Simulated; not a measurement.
A periodic model of liquid or glassy (it is in mid-quench) Ge19Se38Cu3: The frame is taken from the quench, at a set temperature of 942 K (mean kinetic temperature of the ramp that ends there 1066 K), run with the CHGNet potential and a short-range wall. The volume is set by the preparation, not predicted. It is a model cell: composition and starting density were chosen by hand, and all elements were melted together. Levels lie close to the Fermi energy in this frame, and no moments were tried. The stretch lasted under a few ps.

```xyz
60
Lattice="12.0589 0.0000 0.0000 0.0000 12.0589 0.0000 0.0000 0.0000 12.0589" Properties=species:S:1:pos:R:3 pbc="T T T"
Ge     5.6463     2.7925     6.8307
Ge     5.7846     5.4039     3.1442
Ge    11.2950     2.4067     2.0123
Ge    11.7018     8.3445     1.9577
Ge     1.3929     6.2254     6.7757
Ge     1.1504    10.0408     6.0236
Ge     6.6175     7.7450     0.7598
Ge     3.2216     1.9014    11.8763
Ge     0.0889     6.3677    10.2704
Ge     1.4633     9.4183    10.7862
Ge     8.6119    10.5747     2.1267
Ge     8.2102     1.1769    10.6228
Ge     4.0727    11.4891     8.0608
Ge     5.6162    10.8817     0.6406
Ge     0.4109     1.1529    10.2164
Ge     7.0374     8.6448     3.9048
Ge     0.6143     1.9015     5.6993
Ge     7.5758     5.1920     8.0596
Ge     3.6929     4.6852     2.2599
Se     5.3713     0.6719    11.4631
Se     7.6365    11.3492     4.1152
Se     6.6998     7.0513    10.1003
Se    10.8522     3.4657     4.2407
Se    10.8672    10.7149     1.8479
Se     7.9339    10.6887    11.6055
Se     2.2715     2.5995     9.8943
Se     1.8650     4.7804     4.1585
Se     5.0954     7.3595     4.7078
Se     5.4394     4.3283     8.7096
Se     4.9918     3.1055     4.0978
Se     8.4905     2.7424     2.4137
Se    10.0548     7.7060    10.7092
Se     8.2014     4.0458     4.4615
Se     5.3740    11.7550     2.9772
Se     7.6036     6.4768     5.9054
Se     9.2686     3.4318     8.8567
Se     2.4154     7.0450     8.8410
Se    11.2353     7.5105     4.5044
Se     6.0264     0.4977     6.5747
Se     8.4234     5.9562    11.4989
Se     8.7680     7.8964     2.1119
Se     3.5277     9.6585     6.5718
Se    11.7401     4.2553    12.0345
Se     2.6126     1.2441     6.9371
Se     4.3572     8.8386     1.2399
Se     1.1481     6.0876     0.5917
Se    11.7898    10.8804     9.6151
Se    11.7169     5.5814     7.9168
Se     2.9632     4.4106     7.0244
Se    10.6681     1.0298     6.3222
Se     1.4558     0.3734     0.5455
Se    10.4903     1.0541     0.2005
Se     3.7831     8.8762     9.5597
Se     8.6039     0.2616     8.4395
Se     1.2851     9.3778     3.5852
Se    11.7280     8.5320     6.9974
Se     5.5141     4.9594     0.4456
Cu     3.0764     5.0013    12.0433
Cu     8.9855     3.0870     6.4100
Cu     1.6282     7.0524     4.4456
```

Method: PBE-D3(BJ), scalar-relativistic without spin-orbit coupling, PAW (unnamed code default set, large-core Se) (plane waves to 420 eV). Sampling: one k-point at (1/4, 1/4, 1/4); Fermi-Dirac width 0.1 eV; no spin polarisation, though the count of electrons is odd. One k-point is coarse where levels lie close to the Fermi energy, as here: forces can move by some tenths of an eV/Å on a denser mesh.

Problem. What static pressure (without the ions' kinetic part) does the frame have on this sampling and cutoff?

Solution. -1.2 kbar

Problem. Which atoms bear the largest forces, and how large is the r.m.s. force component?

Solution. Se48 (3.41 eV/Å along [-0.85, -0.45, 0.27]), Ge5 (3.19 eV/Å along [0.69, 0.29, -0.66]), Se26 (2.17 eV/Å along [0.47, 0.60, -0.65]), Se20 (2.15 eV/Å along [-0.30, 0.72, -0.63]), Ge11 (2.11 eV/Å along [0.11, -0.51, -0.86]), Ge14 (1.90 eV/Å along [0.11, -0.69, 0.71]), Ge19 (1.86 eV/Å along [-0.81, -0.45, 0.38]), Ge15 (1.69 eV/Å along [-0.73, -0.40, 0.56]). The r.m.s. component is 0.72 eV/Å.
